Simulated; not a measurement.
The reference is Cu3Au in the Cu3Au type structure (space group Pm-3m, No. 221; a = 3.781 Å; relaxed with 0.1 eV smearing). Axes: x, y, z lie along the cube axes.

Computed with PBE, without spin-orbit coupling.

Strains are applied to the cell and any free atomic positions relax; under biaxial strain the out-of-plane vector relaxes too.

One change was made to it. Results:

The pressure (mean of the normal stresses, compression positive) goes from zero to -1.2 GPa; the energy grows by 2.7 meV/atom; the shortest interatomic distance falls by 0.76 pm to 266.6 pm.

Q: Name the change that was made.
(A) uniaxial strain ε_yy = +3.63 %
(B) biaxial strain +1.60 %, plane normal [001], relaxed out of plane
(C) uniaxial strain ε_xx = −1.26 %
(D) isotropic strain −2.72 %

A: B, biaxial strain +1.60 %, plane normal [001], relaxed out of plane. For comparison, the energy relative to the base in the other runs: uniaxial strain ε_yy = +3.63 % gives +9.3 meV/atom; isotropic strain −2.72 % gives +45 meV/atom; uniaxial strain ε_xx = −1.26 % gives +1.2 meV/atom.

Stability against distortions was not tested. All final runs are without spin polarisation.
